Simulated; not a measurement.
**Cohesive energy of SnCl (P6₃mc, No. 186, 4 atoms in the cell; start mp-978928) at several levels of theory**

No measured value is used here.

```csv
level (code),value (eV/atom),cell (Å³/atom)
LDA,3.57,23.76
PBE,2.85,27.11
PBE-D3(BJ),3.13,25.34
r²SCAN,2.87,26.78
r²SCAN+rVV10,3.06,25.73
```

Density-functional levels without +SOC have no spin–orbit coupling, which shifts binding energies of heavy elements. LDA, PBE, PBE-D3(BJ), r²SCAN, r²SCAN+rVV10: the relaxation could not lower the start's symmetry, so the cell can be a saddle point above a distorted one. Each level is taken at its own relaxed cell. The PBE-D3(BJ) run warned that an interatomic distance lies near a switch of the dispersion term, which can move its cell. Cutoffs differ between the levels. The program's density-functional and Hartree–Fock values are scalar-relativistic unless marked +SOC, with PAW data made under PBE.

A start named mp-… is a Materials Project structure, which need not be a measured phase.

The program is a code for electronic structure.
